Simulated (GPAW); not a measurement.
## Short convergence ladders for InSb (F-43m, 2 atoms in the cell)

```
CELL_PARAMETERS angstrom
      0.00000     3.23028     3.23028
      3.23028     0.00000     3.23028
      3.23028     3.23028     0.00000
ATOMIC_POSITIONS crystal
  In 0.00000 0.00000 0.00000
  Sb 0.25000 0.25000 0.25000
```

Base method: LDA (Perdew-Wang 92), GPAW PAW datasets LDA (gpaw-data 1.0.1) (plane waves; GPAW).

Base settings: mode = pw; ecut = 550 eV; xc = LDA; kpts = 4 4 4; mesh shift (steps) = 0 0 0; occupations.name = fermi-dirac; occupations.width = 0.01 eV; nbands = -8; convergence.bands = -6; symmetry.symmorphic = false.

Core times come from one kind of shared machine, to one figure; runs under 30 s give none.

**Zone-centre phonons against the cutoff**

In this ladder: nbands = -10; convergence.bands = default; symmetry.symmorphic = default; symmetry.tolerance = default; convergence.density = 1e-05 e/electron; symmetry.point_group = false; displacement = 0.02 Å.

The mesh stays at the base's, so the ladder's end is converged at best in this setting alone.

Frequencies are those of the unrelaxed cell, without the LO-TO term of polar crystals.

Only quantities that move along the ladder and can be compared are tabulated.

| ecut | highest zone-centre frequency (cm⁻¹) | core time / last (rough) |
|---|---|---|
| 275 eV | 141.6 | 0.3 |
| 330 eV | 139.9 | 0.2 |
| 385 eV | 138.8 | 0.4 |
| 550 eV | 140.0 | 0.5 |
| 825 eV | 140.2 | 1 |

These steps are hardly larger than the SCF noise: at 550 eV, tighter SCF thresholds alone move the frequency from 140.0 to 139.0 cm⁻¹ (next ladder). So this ladder doesn't settle which cutoff holds the frequency within 1 cm⁻¹.

**Zone-centre phonons against the SCF threshold**

In this ladder: nbands = -10; convergence.bands = default; symmetry.symmorphic = default; symmetry.tolerance = default; symmetry.point_group = false; displacement = 0.02 Å. Moved along: convergence.density, convergence.eigenstates.

The mesh stays at the base's, so the ladder's end is converged at best in this setting alone.

Frequencies are those of the unrelaxed cell, without the LO-TO term of polar crystals.

Only quantities that move along the ladder and can be compared are tabulated.

| convergence.energy | highest zone-centre frequency (cm⁻¹) | core time / last (rough) |
|---|---|---|
| 4e-05 eV/electron | 141.4 | 0.3 |
| 4e-07 eV/electron | 139.0 | 0.3 |
| 4e-09 eV/electron | 139.0 | 0.3 |
| 4e-13 eV/electron | 139.0 | 1 |

Coarsest convergence.energy that holds the highest zone-centre frequency within 1 cm⁻¹ of the last step, with all finer ones: 4e-07 eV/electron, at about 0.3 of the last step's time; the step before is off by 2.4 cm⁻¹.

**The force threshold of a relaxation**

On InSb (R3m, 2 atoms in the cell): one atom moved by 0.15 angstrom.

In this ladder: convergence.density = 1e-05 e/electron; optimizer = BFGS.

The mesh stays at the base's, so the ladder's end is converged at best in this setting alone.

Only quantities that move along the ladder and can be compared are tabulated.

| fmax | free energy less the last step's (meV/atom) | largest force left (eV/Å) | relaxation steps | core time / last (rough) |
|---|---|---|---|---|
| 0.2 eV/Å | 0.72 | 0.1407 | 2 | 0.5 |
| 0.1 eV/Å | 0.05 | 0.0282 | 3 | 0.5 |
| 0.05 eV/Å | 0.05 | 0.0282 | 3 | 0.7 |
| 0.03 eV/Å | 0.05 | 0.0282 | 3 | 0.5 |
| 0.02 eV/Å | 0.01 | 0.0120 | 4 | 0.7 |
| 0.01 eV/Å | 0.00 | 0.0020 | 5 | 0.7 |
| 0.005 eV/Å | 0.00 | 0.0020 | 5 | 0.7 |
| 0.001 eV/Å | 0.00 | 0.0002 | 10 | 1 |

Coarsest fmax that holds the free energy within 0.5 meV/atom of the last step, with all finer ones: 0.1 eV/Å; the step before is off by 0.72 meV/atom.

Coarsest fmax that holds the largest force left within 0.01 eV/Å of the last step, with all finer ones: 0.01 eV/Å; the step before is off by 0.012 eV/Å.

On the base run: the starting cell has typed, rounded lattice constants, without a prior relaxation at this level. Its lattice was rescaled by up to half a per cent. The run gives no clean gap (levels at the Fermi energy touch, overlap or are partly filled at this smearing), which alone does not show that the compound is a metal. Without a gap this mesh is coarse (it stands for a supercell whose shortest vector is 18 Å). The zone-centre frequencies above lie well below the measured transverse optical mode of InSb, so they show only how the result moves with each setting, not the crystal's true frequency or LDA's converged one.
